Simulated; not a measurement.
A 65-atom cell of N on the S site + 1 H in zinc-blende CdS, charge 0, off equilibrium (a step of a relaxation). The numbers are results of PBE, PAW (plane waves to 420 eV), not measurements. 2×2×2 shifted k-points, no spin polarisation. The relaxation began from host sites, with small random moves. Other starts of this defect can end lower.

```
65
Lattice="11.853 0.000 0.000 0.000 0.000 -11.853 0.000 11.853 0.000" Properties=species:S:1:pos:R:3 pbc="T T T"
Cd     0.027    -0.002     0.021
Cd     0.208     3.204    -2.748
Cd     2.736     3.165    -0.227
Cd     2.976    -0.004    -2.936
N      1.421     4.418    -1.527
S      1.454     1.504    -4.425
S      4.416     1.508    -1.470
S      4.421     4.452    -4.421
Cd     0.169     5.716    -0.185
Cd     0.004     8.867    -2.962
Cd     2.960     8.869    -0.003
Cd     2.766     5.705    -2.777
S      1.475    10.373    -1.483
S      1.496     7.381    -4.417
S      4.410     7.372    -1.500
S      4.437    10.374    -4.446
Cd    -0.013    -0.014    -5.941
Cd     0.002     2.958    -8.904
Cd     2.973     2.990    -5.932
Cd     2.954     0.007    -8.912
S      1.477     4.444    -7.411
S      1.494     1.512   -10.397
S      4.435     1.480    -7.404
S      4.409     4.423   -10.408
Cd     0.032     5.946    -5.929
Cd     0.012     8.874    -8.903
Cd     2.951     8.871    -5.916
Cd     2.969     5.928    -8.910
S      1.484    10.371    -7.409
S      1.462     7.374   -10.403
S      4.444     7.406    -7.406
S      4.442    10.370   -10.377
Cd     5.912     0.010    -0.009
Cd     5.908     2.961    -2.958
Cd     8.882     2.988     0.014
Cd     8.880    -0.009    -2.974
S      7.407     4.443    -1.484
S      7.409     1.485    -4.443
S     10.391     1.504    -1.499
S     10.388     4.438    -4.425
Cd     5.907     5.928     0.004
Cd     5.908     8.875    -2.947
Cd     8.897     8.872    -0.011
Cd     8.882     5.950    -2.934
S      7.408    10.373    -1.482
S      7.407     7.405    -4.446
S     10.395     7.386    -1.469
S     10.375    10.373    -4.441
Cd     5.922    -0.001    -5.927
Cd     5.907     2.975    -8.903
Cd     8.880     2.953    -5.933
Cd     8.886    -0.004    -8.889
S      7.410     4.443    -7.407
S      7.410     1.482   -10.374
S     10.371     1.484    -7.406
S     10.393     4.451   -10.389
Cd     5.913     5.917    -5.920
Cd     5.920     8.890    -8.892
Cd     8.890     8.889    -5.926
Cd     8.896     5.921    -8.905
S      7.407    10.371    -7.405
S      7.408     7.409   -10.370
S     10.370     7.402    -7.402
S     10.369    10.374   -10.375
H     -0.861     2.089    -3.839
```

### Question
Which atoms (counted from 1) feel the largest forces, and how much energy is released by the end of this relaxation?

### Answer

```csv
atom,Fx,Fy,Fz,size (eV/Å)
H65,0.50,0.43,0.45,0.80
N5,0.31,0.29,0.30,0.52
S6,-0.29,0.02,0.03,0.30
S39,0.03,0.02,-0.28,0.28
S40,0.01,-0.27,0.00,0.27
```
Relaxation lowers the energy by 2.16 eV.
